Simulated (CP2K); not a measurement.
# A short convergence ladder for CdSe (P6_3mc, 4 atoms in the cell)

```yaml
crystal:
  lattice:
    - [4.28710, 0.00000, 0.00000]
    - [-2.14355, 3.71274, 0.00000]
    - [0.00000, 0.00000, 6.98897]
  atoms:
    - { symbol: Cd, position: [0.66667, 0.33333, 0.50000] }
    - { symbol: Cd, position: [0.33333, 0.66667, 0.00000] }
    - { symbol: Se, position: [0.66667, 0.33333, 0.87600] }
    - { symbol: Se, position: [0.33333, 0.66667, 0.37600] }
```

Base method: PBEsol, GPW, DZVP-MOLOPT-SR-GTH basis, GTH-PBE potentials (GTH_POTENTIALS) (CP2K 2026.2).

Base settings: CUTOFF = 500 Ry; REL_CUTOFF = 60 Ry; SMEAR/METHOD = FERMI_DIRAC; ELECTRONIC_TEMPERATURE = 580.23 K; KPOINTS/SCHEME = MACDONALD 3 3 2 0 0 0.25; XC_FUNCTIONAL = PBE:PBESOL; Cd/BASIS_SET = DZVP-MOLOPT-SR-GTH-q12; Cd/POTENTIAL = GTH-PBE-q12; Se/BASIS_SET = DZVP-MOLOPT-SR-GTH-q6; Se/POTENTIAL = GTH-PBE-q6.

Core times come from one kind of shared machine, to one figure; runs under 30 s give none.

**The size of the supercell around a displaced atom**

On CdSe (P6_3mc, 4 atoms in the cell), and larger cells.

Steps: 1 x 1 x 1 supercell, one Se atom moved by 0.02 angstrom along z; 2 x 1 x 1 supercell, one Se atom moved by 0.02 angstrom along z; then 2 x 2 x 1. The k-meshes are 3 x 3 x 2, 2 x 3 x 2 and 2 x 2 x 2. Halving 3 was rounded up to 2 and the mesh shifted along the doubled axes, so the larger cells are sampled more densely, and part of the change below may come from the mesh rather than the size.

Only quantities that move along the ladder and can be compared are tabulated.

| atoms | largest change of a force by the displacement (eV/Å) | core time / last (rough) |
|---|---|---|
| 4 | 0.1444 | 0.3 |
| 8 | 0.1486 | 0.5 |
| 16 | 0.1505 | 1 |

Smallest size that holds the largest change of a force by the displacement within 0.005 eV/Å of the last step, with all finer ones: 8; the step before is off by 0.0062 eV/Å.

On the base run: the starting cell has typed, rounded lattice constants, without a prior relaxation at this level. Its lattice was rescaled by up to half a per cent. Values carry the incompleteness of an atom-centred basis. The potentials were made for another functional than the one used.

Geometry of the run shown, against that cell: 2 x 2 x 1 supercell, one Se atom moved by 0.02 angstrom along z.
